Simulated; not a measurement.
Consider this model of liquid or glassy (it is in mid-quench) Si20B10N30. The frame is taken from the quench, at a set temperature of 2392 K (mean kinetic temperature of the ramp that ends there 2792 K), run with the CHGNet potential and a short-range wall. N atoms were pushed apart under 1.9 Å during the dynamics, to hinder bonds among them. The volume is set by the preparation, not predicted. It is a model cell: composition and starting density were chosen by hand, and all elements were melted together. Formal charges leave 20 electrons over. Levels lie close to the Fermi energy in this frame, and no moments were tried. The stretch lasted under a few ps.

```
CELL_PARAMETERS angstrom
      9.10240     0.00000     0.00000
      0.00000     9.10240     0.00000
      0.00000     0.00000     9.10240
ATOMIC_POSITIONS crystal
  Si 0.60116 0.95183 0.21617
  Si 0.87796 0.94813 0.59912
  Si 0.63480 0.58645 0.17443
  Si 0.59126 0.51379 0.87839
  Si 0.10881 0.55524 0.62247
  Si 0.51616 0.82328 0.62934
  Si 0.17649 0.32734 0.64007
  Si 0.73676 0.81345 0.81917
  Si 0.15615 0.61489 0.15326
  Si 0.59389 0.49158 0.50894
  Si 0.95712 0.09874 0.33419
  Si 0.50247 0.11991 0.48167
  Si 0.89766 0.58884 0.98970
  Si 0.22471 0.03543 0.68867
  Si 0.23388 0.78140 0.75079
  Si 0.83667 0.04186 0.94921
  Si 0.36250 0.58825 0.51702
  Si 0.35671 0.29994 0.90587
  Si 0.45238 0.91677 0.95521
  Si 0.41233 0.38256 0.24934
  B  0.60465 0.24910 0.98586
  B  0.80949 0.84461 0.24402
  B  0.20108 0.01887 0.19312
  B  0.99616 0.42705 0.33276
  B  0.80472 0.30415 0.15133
  B  0.87259 0.24261 0.57668
  B  0.01083 0.86734 0.91749
  B  0.37563 0.59544 0.08268
  B  0.14887 0.84620 0.48236
  B  0.38027 0.83832 0.24999
  N  0.99892 0.89053 0.46826
  N  0.51625 0.94433 0.37215
  N  0.71076 0.73011 0.25307
  N  0.52679 0.60385 0.02800
  N  0.54746 0.34671 0.87152
  N  0.27764 0.50779 0.00434
  N  0.98608 0.32914 0.61488
  N  0.12471 0.12012 0.24412
  N  0.81796 0.99271 0.18322
  N  0.58273 0.46638 0.32842
  N  0.28726 0.95810 0.52914
  N  0.33539 0.95863 0.13136
  N  0.65276 0.91198 0.95218
  N  0.13823 0.94454 0.82537
  N  0.36172 0.39435 0.48019
  N  0.81379 0.09851 0.49212
  N  0.75699 0.61528 0.84832
  N  0.93375 0.28066 0.28531
  N  0.08287 0.53555 0.29269
  N  0.70267 0.85125 0.60115
  N  0.42561 0.26580 0.09091
  N  0.30056 0.21074 0.75744
  N  0.76987 0.23966 0.99050
  N  0.20664 0.69647 0.54256
  N  0.89316 0.90824 0.79859
  N  0.32723 0.71229 0.24468
  N  0.41788 0.84739 0.79286
  N  0.03785 0.72562 0.98860
  N  0.50519 0.56854 0.68836
  N  0.82918 0.48910 0.13589
```

All values below come from PBE, scalar-relativistic without spin-orbit coupling (plane waves to 420 eV, PAW). Sampling: the zone centre alone; Fermi-Dirac width 0.1 eV; no spin polarisation. One k-point is coarse where levels lie close to the Fermi energy, as here: forces can move by some tenths of an eV/Å on a denser mesh.

What static pressure (without the ions' kinetic part) does the frame have on this sampling and cutoff?

-2.85 GPa

Which atoms bear the largest forces, and how large is the r.m.s. force component?

N56 (11.19 eV/Å along [-0.38, -0.91, -0.19]), B30 (10.71 eV/Å along [0.33, 0.93, -0.13]), Si4 (7.33 eV/Å along [0.09, 0.73, -0.67]), B23 (6.98 eV/Å along [0.73, -0.44, -0.53]), N40 (5.93 eV/Å along [-0.14, 0.03, -0.99]), Si3 (5.78 eV/Å along [0.70, -0.48, 0.53]), N48 (5.57 eV/Å along [-0.66, 0.71, -0.23]), N46 (5.26 eV/Å along [0.47, 0.80, 0.37]). The r.m.s. component is 2.33 eV/Å.
